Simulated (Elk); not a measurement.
# Worked example: self-consistent single point of FeAl (P1, 2 atoms in the cell) in Elk

Method of the run: Elk with PBE, all-electron FP-LAPW, Elk's shipped species files, APW+lo basis with extra local orbitals.

This input was run:

```
tasks
  0

xctype
  20

rgkmax
  8.0

gmaxvr
  16.0

nxlo
  2

lorbcnd
  .true.

lmaxi
  2

swidth
  0.00367493

maxscl
  100

avec
    5.4991030227    0.0000000000    0.0000000000
    0.0000000000    5.4991030227    0.0000000000
    0.0000000000    0.0000000000    5.4991030227

atoms
  2
  'Al.in'
  1
  0.5036130000  0.4976460000  0.5021160000    0.0 0.0 0.0
  'Fe.in'
  1
  -0.0036130000  0.0023540000  -0.0021160000    0.0 0.0 0.0

ngridk
  10 10 10
```

Log, with long lists cut:

```
│ Elk code version 10.2.4 │

All units are atomic (Hartree, Bohr, etc.)

│ Ground-state run starting from atomic densities │

Lattice vectors :
   5.499103023       0.000000000       0.000000000
   0.000000000       5.499103023       0.000000000
   0.000000000       0.000000000       5.499103023

Unit cell volume      :    166.2936126
Brillouin zone volume :    1.491640055

Muffin-tin inner radius fraction :   0.1000000000E-01

Nuclei treated as point charges

Species :    1 (Al)
 parameters loaded from : Al.in
 name : aluminium
 nuclear charge    :   -13.00000000
 electronic charge :    13.00000000
 atomic mass :    49184.33492
 muffin-tin radius :    2.200000000
 number of radial points in muffin-tin :    397
 atomic positions (lattice), magnetic fields (Cartesian) :
   1 :   0.00000000  0.00000000  0.00000000    0.00000000  0.00000000  0.00000000

Species :    2 (Fe)
 parameters loaded from : Fe.in
 name : iron
 nuclear charge    :   -26.00000000
 electronic charge :    26.00000000
 atomic mass :    101799.2074
 muffin-tin radius :    2.400000000
 number of radial points in muffin-tin :    497
 atomic positions (lattice), magnetic fields (Cartesian) :
   1 :   0.49277400  0.50470800  0.49576800    0.00000000  0.00000000  0.00000000

Total number of atoms per unit cell :    2

Spin treatment :
 spin-unpolarised

Number of Bravais lattice symmetries :   48
Number of crystal symmetries         :    1
Crystal has no inversion symmetry
Complex Hermitian eigensolver will be used

k-point grid :     10    10    10
k-point offset :    0.000000000       0.000000000       0.000000000
k-point set is reduced with full crystal symmetry group
Total number of k-points :     1000

Muffin-tin radius times maximum |G+k| :    8.000000000
 using average radius
Maximum |G+k| for APW functions       :    3.478260870
Maximum (1/2)|G+k|²                   :    6.049149338
Maximum |G| for potential and density :    16.00000000
 potential will be trimmed for |G| > 2 gkmax
Constant for pseudocharge density :   10
Radial integration step length :    4

G-vector grid sizes :     30    30    30
Number of G-vectors :    11513

Maximum angular momentum used for
 APW functions                      :    8
 outer part of muffin-tin           :    6
 inner part of muffin-tin           :    2

Total nuclear charge    :   -39.00000000
Total core charge       :    14.00000000
Total valence charge    :    25.00000000
Total excess charge     :    0.000000000
Total electronic charge :    39.00000000

Effective Wigner radius, rₛ :    1.005944724

Number of empty states         :    8
Total number of valence states :   21
Total number of core states    :   14

Conduction state local-orbitals added automatically
Total number of local-orbitals :  151

Exchange-correlation functional :     20     0     0
 Perdew-Burke-Ernzerhof, Phys. Rev. Lett. 77, 3865 (1996)
 gradient requirement :    1
 generalised gradient approximation (GGA)

Smearing type :    3
 Fermi-Dirac
Smearing width :   0.3674930000E-02
Effective electronic temperature (K) :    1160.451112

Mixing type :    3
 Broyden mixing, J. Phys. A: Math. Gen. 17, L317 (1984)

Kohn-Sham potential initialised from atomic data

│ Self-consistent loop started │
│ Loop number : 1 │
 total energy                :     -1521.16321819
│ Loop number : 2 │
 total energy                :     -1520.96603246
RMS change in Kohn-Sham potential (target) :   0.5638744304     (  0.1000000000E-05)
Absolute change in total energy (target)   :   0.1971857357     (  0.1000000000E-03)
│ Loop number : 3 │
 total energy                :     -1521.75692810
RMS change in Kohn-Sham potential (target) :   0.5541507636     (  0.1000000000E-05)
Absolute change in total energy (target)   :   0.7415992066     (  0.1000000000E-03)
│ Loop number : 4 │
 total energy                :     -1519.31032062
RMS change in Kohn-Sham potential (target) :   0.3344774652     (  0.1000000000E-05)
Absolute change in total energy (target)   :    2.261207680     (  0.1000000000E-03)
│ Loop number : 5 │
 total energy                :     -1517.39060270
RMS change in Kohn-Sham potential (target) :   0.1344328802     (  0.1000000000E-05)
Absolute change in total energy (target)   :    2.485019832     (  0.1000000000E-03)
│ Loop number : 6 │
 total energy                :     -1516.31679202
RMS change in Kohn-Sham potential (target) :   0.4076573897E-01 (  0.1000000000E-05)
Absolute change in total energy (target)   :    1.695065645     (  0.1000000000E-03)
│ Loop number : 7 │
 total energy                :     -1515.82233422
RMS change in Kohn-Sham potential (target) :   0.2842524883E-02 (  0.1000000000E-05)
Absolute change in total energy (target)   :   0.9182242076     (  0.1000000000E-03)
│ Loop number : 8 │
 total energy                :     -1515.76366067
RMS change in Kohn-Sham potential (target) :   0.1136929852E-02 (  0.1000000000E-05)
Absolute change in total energy (target)   :   0.2882295987     (  0.1000000000E-03)
│ Loop number : 9 │
 total energy                :     -1515.75522926
RMS change in Kohn-Sham potential (target) :   0.4663052258E-03 (  0.1000000000E-05)
Absolute change in total energy (target)   :   0.8048881039E-01 (  0.1000000000E-03)
│ Loop number : 10 │
 total energy                :     -1515.73323525
RMS change in Kohn-Sham potential (target) :   0.3188220429E-03 (  0.1000000000E-05)
Absolute change in total energy (target)   :   0.4211621876E-01 (  0.1000000000E-03)
│ Loop number : 11 │
 total energy                :     -1515.74226468
RMS change in Kohn-Sham potential (target) :   0.3166341765E-04 (  0.1000000000E-05)
Absolute change in total energy (target)   :   0.1499626171E-02 (  0.1000000000E-03)
│ Loop number : 12 │
 total energy                :     -1515.74299255
RMS change in Kohn-Sham potential (target) :   0.5826494739E-05 (  0.1000000000E-05)
Absolute change in total energy (target)   :   0.3529661190E-03 (  0.1000000000E-03)
│ Loop number : 13 │
 total energy                :     -1515.74318310
RMS change in Kohn-Sham potential (target) :   0.3981304883E-05 (  0.1000000000E-05)
Absolute change in total energy (target)   :   0.2787935925E-03 (  0.1000000000E-03)
│ Loop number : 14 │
 total energy                :     -1515.74311901
RMS change in Kohn-Sham potential (target) :   0.2374383563E-05 (  0.1000000000E-05)
Absolute change in total energy (target)   :   0.5605043725E-05 (  0.1000000000E-03)
│ Loop number : 15 │
 total energy                :     -1515.74304884
RMS change in Kohn-Sham potential (target) :   0.3440810464E-06 (  0.1000000000E-05)
Absolute change in total energy (target)   :   0.6876534076E-04 (  0.1000000000E-03)
Convergence targets achieved

│ Loop number : 16 │

Energies :
 Fermi                       :     0.318407344308
 sum of eigenvalues          :     -864.365475505
 electron kinetic            :      1533.12348379
 core electron kinetic       :      1330.67578769
 Coulomb                     :     -2974.16059372
 Coulomb potential           :     -2300.73585248
 nuclear-nuclear             :     -210.802330116
 electron-nuclear            :     -3225.98067473
 Hartree                     :      462.622411120
 Madelung                    :     -1823.79266748
 xc potential                :     -96.7531068108
 exchange                    :     -72.9919040101
 correlation                 :     -1.71058176151
 electron entropic           :    -0.344617433911E-02
 total energy                :     -1515.74304188

Density of states at Fermi energy :    77.68187082
 (states/Hartree/unit cell)

Estimated indirect band gap :   0.6825605628E-05
 from k-point    320 to k-point    312
Estimated direct band gap   :   0.2187574033E-02
 at k-point    991

Charges :
 core                        :    14.00000000
 valence                     :    25.00000000
 interstitial                :    2.332211129
 muffin-tins (core leakage)
  species :    1 (Al)
   atom    1                 :    11.37822857     (  0.4813188800E-03)
  species :    2 (Fe)
   atom    1                 :    25.28956030     (  0.2136957278E-11)
 total in muffin-tins        :    36.66778887
 total calculated charge     :    38.98787598
 total charge                :    39.00000000
 error                       :   0.1212402445E-01

│ Self-consistent loop stopped │
```

The run converged in 16 iterations. The count includes the last loop, which Elk runs after its targets are met.

The starting cell has typed, rounded lattice constants, without a prior relaxation at this level. Its atoms were displaced at random from the sites of space group no. 221. Spin polarisation is off. Values depend on the basis (sphere radii, cutoffs, local orbitals), which need not be converged. The log's line on a gap gives a spacing of levels on this mesh, which the program prints for metals too.

Cost on one core of a shared machine: roughly 4 min.
